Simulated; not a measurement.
Consider a periodic stack without vacuum, fluorite (0 0 1) on cubic SrTiO3 (0 0 1) (film strained to the substrate, faces as cut): substrate slab Sr3Ti4O11, film Ca4F8, surface cells [[0, 1], [-1, 0]] and [[1, 0], [1, 1]], film strained by +1.0 and +1.0 %, faces OTi/OTi and F/Ca as cut (like faces can put a slab off its formula). Its start:

```yaml
crystal:
  lattice:
    - [3.93679, 0.00000, 0.06523]
    - [0.00000, 3.93679, -0.00216]
    - [-0.55371, -1.98468, 26.39805]
  atoms:
    - { symbol: Sr, position: [0.11282, 0.15412, 0.12103] }
    - { symbol: Ti, position: [0.61967, 0.62943, 0.03642] }
    - { symbol: O, position: [0.13044, 0.63589, 0.02360] }
    - { symbol: O, position: [0.63116, 0.13368, 0.02100] }
    - { symbol: O, position: [0.62108, 0.65711, 0.10301] }
    - { symbol: Sr, position: [0.11550, 0.23406, 0.28122] }
    - { symbol: Ti, position: [0.61355, 0.69037, 0.19573] }
    - { symbol: O, position: [0.11563, 0.68468, 0.18321] }
    - { symbol: O, position: [0.61464, 0.18633, 0.18322] }
    - { symbol: O, position: [0.61588, 0.72432, 0.26277] }
    - { symbol: Sr, position: [0.12106, 0.33827, 0.43952] }
    - { symbol: Ti, position: [0.61985, 0.77719, 0.35548] }
    - { symbol: O, position: [0.11814, 0.76309, 0.34315] }
    - { symbol: O, position: [0.61720, 0.26553, 0.34312] }
    - { symbol: O, position: [0.62651, 0.81324, 0.42267] }
    - { symbol: Ti, position: [0.60297, 0.89735, 0.51116] }
    - { symbol: O, position: [0.14155, 0.86076, 0.49859] }
    - { symbol: O, position: [0.63217, 0.35238, 0.49884] }
    - { symbol: Ca, position: [0.22019, 0.07818, 0.74981] }
    - { symbol: Ca, position: [0.69048, 0.51042, 0.64448] }
    - { symbol: Ca, position: [0.14772, 0.12784, 0.95992] }
    - { symbol: Ca, position: [0.70074, 0.61712, 0.85414] }
    - { symbol: F, position: [0.74265, 0.04150, 0.69423] }
    - { symbol: F, position: [0.26806, 0.55906, 0.71191] }
    - { symbol: F, position: [0.18796, 0.42790, 0.61167] }
    - { symbol: F, position: [0.65650, 0.91757, 0.58049] }
    - { symbol: F, position: [0.65705, 0.12001, 0.91062] }
    - { symbol: F, position: [0.16017, 0.61287, 0.91605] }
    - { symbol: F, position: [0.20362, 0.61963, 0.81277] }
    - { symbol: F, position: [0.71332, 0.10667, 0.80337] }
```

The start was prepared with a machine-learned potential, and the result is one local minimum, with the in-plane cell held and forces under 0.04 eV/Å; the film can end far from its bulk form.

The numbers are results of PBE (plane waves to 420 eV, PAW), not measurements. Spin–orbit coupling is left out; the runs are not spin-polarised; PBE gaps are too small against experiment. Its k-point mesh 6×6×1, Fermi–Dirac width 0.05 eV.

Predict the relaxed interface.

The period comes out as 26.39 Å, the gaps between the outermost planes at the two interfaces is 1.83 and 1.61 Å and the Ca–Ti contacts across the interfaces within 1.22 times the sum of covalent radii is 6, mean 3.62 Å. The Ca–O contacts across the interfaces within 1.22 times the sum of covalent radii is 4, mean 2.56 Å and the Ca–Sr contacts across the interfaces within 1.22 times the sum of covalent radii comes out as 1, mean 4.27 Å. The F–Ti contacts across the interfaces within 1.22 times the sum of covalent radii is 1, mean 1.83 Å and the two interfaces are unlike.
